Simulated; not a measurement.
**By hand: surface energy of the NbAs(001) slab, the mean of its two faces**

This concerns the surface energy of the NbAs(001) slab, the mean of its two faces. Reaction: 4 NbAs (I4₁md) → cell A.

A: a slab of NbAs (I4₁md) cut along (001), 8 atoms, square cell of 3.47 Å (12.1 Å²), symmetry Pmm2, 9.7 Å thick under 16 Å of vacuum, in-plane vectors held at the crystal's; planes from bottom to top: (As | Nb) × 4, its two faces unlike (dipole correction applied); all atoms within 0.5 Å of the crystal's sites, so no reconstruction; the host is a cell from a database of computed structures that this text hasn't matched to a measured one; spin state with PBE: net moment 1.4 μB a cell.

The program with PAW potentials; structures come from PBE relaxations, nuclei static, no net charge. The program runs with its PAW set soft_1. Other levels take these structures. The lattices are those relaxed with PBE, so at other levels the solids can be strained, which adds to the spread. A dispersion term (D3(BJ), or D4 for r2SCAN) was computed beside these levels and is taken off wherever the name lacks it. No search over spin orders was made beyond those shown. The state moves with the level: A has a net moment of 1.6 μB with r2SCAN and 1.4 μB with PBE.

Total energies of the cells in eV, at zero smearing width. They compare only within one column; the weights balance every element.

| cell | atoms | weight | r2SCAN | PBE+D3(BJ) |
|---|---|---|---|---|
| A: NbAs(001) slab | 8 | +1 | -37716.34428 | -37640.47653 |
| NbAs (I4₁md) | 4 | −2 | -18859.65693 | -18822.17367 |

r2SCAN: (-37716.34428) − 2 × (-18859.65693) = 2.9696 eV; dividing by 2 × 12.060 Å² and converting at 16.022 J/m² per eV/Å² gives 1.97 J/m².

PBE+D3(BJ): (-37640.47653) − 2 × (-18822.17367) = 3.8708 eV; dividing by 2 × 12.060 Å² and converting at 16.022 J/m² per eV/Å² gives 2.57 J/m².
